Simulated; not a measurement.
Start of a relaxation of (CdSe)6/(HgTe)6 zinc blende (001) superlattice on CdSe (CdSe held in this type, which need not be the stable form):

```yaml
crystal:
  lattice:
    - [4.38166, 0.00000, 0.00000]
    - [0.00000, 4.38166, 0.00000]
    - [0.00000, 0.00000, 39.45827]
  atoms:
    - { symbol: Cd, position: [0.00000, 0.00000, 0.00000] }
    - { symbol: Se, position: [0.50000, 0.00000, 0.03925] }
    - { symbol: Cd, position: [0.50000, 0.50000, 0.07850] }
    - { symbol: Se, position: [0.00000, 0.50000, 0.11775] }
    - { symbol: Cd, position: [0.00000, 0.00000, 0.15700] }
    - { symbol: Se, position: [0.50000, 0.00000, 0.19625] }
    - { symbol: Cd, position: [0.50000, 0.50000, 0.23549] }
    - { symbol: Se, position: [0.00000, 0.50000, 0.27474] }
    - { symbol: Cd, position: [0.00000, 0.00000, 0.31399] }
    - { symbol: Se, position: [0.50000, 0.00000, 0.35324] }
    - { symbol: Cd, position: [0.50000, 0.50000, 0.39249] }
    - { symbol: Se, position: [0.00000, 0.50000, 0.43174] }
    - { symbol: Hg, position: [0.00000, 0.00000, 0.47341] }
    - { symbol: Te, position: [0.50000, 0.00000, 0.51749] }
    - { symbol: Hg, position: [0.50000, 0.50000, 0.56158] }
    - { symbol: Te, position: [0.00000, 0.50000, 0.60566] }
    - { symbol: Hg, position: [0.00000, 0.00000, 0.64974] }
    - { symbol: Te, position: [0.50000, 0.00000, 0.69383] }
    - { symbol: Hg, position: [0.50000, 0.50000, 0.73791] }
    - { symbol: Te, position: [0.00000, 0.50000, 0.78200] }
    - { symbol: Hg, position: [0.00000, 0.00000, 0.82608] }
    - { symbol: Te, position: [0.50000, 0.00000, 0.87017] }
    - { symbol: Hg, position: [0.50000, 0.50000, 0.91425] }
    - { symbol: Te, position: [0.00000, 0.50000, 0.95833] }
```

Calculation: PBE (plane waves to 420 eV, PAW). Spin–orbit coupling is left out. Its k-point mesh 7×7×1, Fermi–Dirac width 0.01 eV.

Held fixed: cell quantities a, b, angles; free forces relaxed under 0.02 eV/Å.

**Question.** What does it relax into, and how much energy is released?

**Answer.** The energy falls by 0.164 eV, and the end has space group Pmm2, which the start had and the run cannot lower.

```yaml
crystal:
  lattice:
    - [4.38166, 0.00000, 0.00000]
    - [0.00000, 4.38166, 0.00000]
    - [0.00000, 0.00000, 40.32699]
  atoms:
    - { symbol: Cd, position: [0.00000, 0.00000, 0.00560] }
    - { symbol: Se, position: [0.50000, 0.00000, 0.04410] }
    - { symbol: Cd, position: [0.50000, 0.50000, 0.08271] }
    - { symbol: Se, position: [0.00000, 0.50000, 0.12100] }
    - { symbol: Cd, position: [0.00000, 0.00000, 0.15951] }
    - { symbol: Se, position: [0.50000, 0.00000, 0.19786] }
    - { symbol: Cd, position: [0.50000, 0.50000, 0.23633] }
    - { symbol: Se, position: [0.00000, 0.50000, 0.27472] }
    - { symbol: Cd, position: [0.00000, 0.00000, 0.31316] }
    - { symbol: Se, position: [0.50000, 0.00000, 0.35160] }
    - { symbol: Cd, position: [0.50000, 0.50000, 0.39000] }
    - { symbol: Se, position: [0.00000, 0.50000, 0.42849] }
    - { symbol: Hg, position: [0.00000, 0.00000, 0.46812] }
    - { symbol: Te, position: [0.50000, 0.00000, 0.51287] }
    - { symbol: Hg, position: [0.50000, 0.50000, 0.55754] }
    - { symbol: Te, position: [0.00000, 0.50000, 0.60247] }
    - { symbol: Hg, position: [0.00000, 0.00000, 0.64730] }
    - { symbol: Te, position: [0.50000, 0.00000, 0.69220] }
    - { symbol: Hg, position: [0.50000, 0.50000, 0.73709] }
    - { symbol: Te, position: [0.00000, 0.50000, 0.78194] }
    - { symbol: Hg, position: [0.00000, 0.00000, 0.82688] }
    - { symbol: Te, position: [0.50000, 0.00000, 0.87165] }
    - { symbol: Hg, position: [0.50000, 0.50000, 0.91656] }
    - { symbol: Te, position: [0.00000, 0.50000, 0.96120] }
```
